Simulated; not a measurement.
The starting structures come from a database of crystals and need not be the phases stable at ambient conditions.

Consider the following.

```yaml
crystal:
  lattice:
    - [-3.06168, 0.00000, 0.00000]
    - [-1.53084, -2.65149, 0.00000]
    - [1.53084, -0.88383, 11.87095]
  atoms:
    - { symbol: K, position: [0.00000, 0.00000, 0.00000] }
    - { symbol: Cr, position: [0.50000, 0.75000, 0.75000] }
    - { symbol: O, position: [0.77662, 0.61169, 0.16493] }
    - { symbol: O, position: [0.22338, 0.88831, 0.33507] }
    - { symbol: K, position: [0.00000, 0.50000, 0.50000] }
    - { symbol: Cr, position: [0.50000, 0.25000, 0.25000] }
    - { symbol: O, position: [0.77662, 0.11169, 0.66493] }
    - { symbol: O, position: [0.22338, 0.38831, 0.83507] }
```

Space group of this cell: R-3m. The cell is taken as given.

Signs of the converged moments (0: under 0.4 μB), in the order of the atoms: 0 + 0 0 0 − 0 0.

Imposed collinear antiferromagnetic (compensated) reference state. Couplings at constrained moments on a 10×10×10 mesh, U_eff Cr 3.70 eV. Fermi-Dirac width 0.05 eV. Tables hold the largest couplings alone.

Convention: E = −Σ J_ij e_i·e_j over ordered pairs i ≠ j of unit vectors, so each pair counts twice and J > 0 favours parallel moments.

Question: State the site moments and the largest exchange couplings according to PBEsol+U.

Answer: Moments (μB, in spheres of 0.41 times each site's shortest bond): Cr2 2.54, Cr6 -2.54.

```
site  partner  distance (Å)  neighbours  J (meV)
----  -------  ------------  ----------  -------
Cr2       Cr2          3.06           6     2.03
Cr6       Cr6          3.06           6     2.03
Cr2       Cr2          6.12           6    -0.21
Cr6       Cr6          6.12           6    -0.21
```

Question: Is this order stable, and what ordering temperature do its couplings give?

Answer: The imposed order is stable against small rotations, though it was not shown to be the lowest; its couplings give 31 K (Tyablikov) and 85 K (mean field) for classical moments.
